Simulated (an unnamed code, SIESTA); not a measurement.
# One structure in several programs: NaSn₂Pd₃ (P6mm, 6 atoms in the cell)

Self-consistent single point.

```
NaSn2Pd3
1.0
    5.88826     0.00000     0.00000
   -2.94413     5.09939     0.00000
    0.00000     0.00000     4.34897
Na Sn Pd
1 2 3
Direct
  0.00000   0.00000   0.19263
  0.66667   0.33333   0.49615
  0.33333   0.66667   0.49615
  0.00000   0.50000   0.99502
  0.50000   0.00000   0.99502
  0.50000   0.50000   0.99502
```

Shared settings, as the unnamed code writes them: kpoints.mp_grid.grid = 5 5 5; magnetization.spin_orbit = true; scf.occupations.method = gaussian; scf.occupations.width = 0.05 eV. Potentials and cutoffs stand in the table.

```csv
code,model,pressure (GPa),largest force (eV/Å),cutoff
SIESTA,"GGA PBEsol with spin-orbit coupling, numerical atomic orbitals DZP, PseudoDojo PBEsol fully relativistic norm-conserving potentials (rewritten from UPF to PSML)",–,0.062,grid 400 Ry
unnamed code,"PBEsol with spin-orbit coupling, PAW files made with PBE",-6.62,0.029,420 eV
```

Size of the force on each atom (eV/Å): Sizes of forces hide their directions.

| code | Na1 | Sn2 | Sn3 | Pd4 | Pd5 | Pd6 |
|---|---|---|---|---|---|---|
| SIESTA | 0.062 | 0.011 | 0.011 | 0.024 | 0.024 | 0.024 |
| unnamed code | 0.029 | 0.001 | 0.001 | 0.009 | 0.009 | 0.009 |

A dash marks a value that a program does not give, or that is left out as unsure.

The spread over the programs that give each value: largest force within 0.033 eV/Å.

SIESTA uses small atom-centred bases, whose incompleteness enters pressures, forces and empty levels differently from a plane-wave cutoff.

The starting cell comes from a database of computed structures (which also holds hypothetical and non-ambient phases and stackings), without a prior relaxation at this level. Its lattice was rescaled by a random factor within 2.5 % of one.

Left out of this page: Elk (with a known weakness of the program).

Keys are those of the unnamed code.
